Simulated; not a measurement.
The reference is Ni in the fcc (Cu type) structure (space group Fm-3m, No. 225; a = 3.521 Å; ferromagnetic; relaxed with 0.1 eV smearing). Axes: x, y, z lie along the cube axes.

The values are results of DFT with PBE, PAW potentials and a 420 eV plane-wave cutoff, no spin-orbit coupling, not measurements.

Strains are applied to the cell and any free atomic positions relax; under biaxial strain the out-of-plane vector relaxes too.

One change was made to it. Results:

```csv
quantity,base,after
magnetic state,ferromagnetic,ferromagnetic
pressure,0.0 GPa,-18.9 GPa
energy relative to the base (free energy F),0 meV/atom,+105 meV/atom
```

### Question
What was done to the base?
A. biaxial strain −1.90 %, plane normal [110], relaxed out of plane
B. uniaxial strain ε_zz = +0.99 %
C. isotropic strain +4.54 %

### Answer
C, isotropic strain +4.54 %. For comparison, the energy relative to the base in the other runs: uniaxial strain ε_zz = +0.99 % gives +0.9 meV/atom; biaxial strain −1.90 %, plane normal [110], relaxed out of plane gives +9.7 meV/atom.

Other magnetic orders, which the real material may have, were not ruled out. Stability against distortions was not tested.
